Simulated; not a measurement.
For NbP (model structure, started from the NbAs type, I4₁md, No. 109, 4 atoms in the cell), PBE (PAW) gives:

* **lattice constant a**: 3.347 Å
* **c axis length**: 11.426 Å
* **cohesive energy**: 6.27 eV/atom

**Question.** What does r²SCAN (plane waves, PAW) give for the same quantities?

**Answer.** 
- lattice constant a: 3.340 Å (falls by 0.2 %)
- lattice parameter c: 11.448 Å (rises by 0.2 %)
- cohesive energy: 6.02 eV/atom (decreases by 0.25 eV/atom)

Changes are worked out from the printed values.

Unless a cell is named, each level is at its own relaxed cell (PBE 16.00, r²SCAN 15.97 Å³/atom).

The program's density-functional and Hartree–Fock values are scalar-relativistic unless marked +SOC, with PAW data made under PBE.

A model structure was made by putting elements into a prototype or built by hand; it is no filed structure, need not be a known phase, and can be a saddle point held by its symmetry.
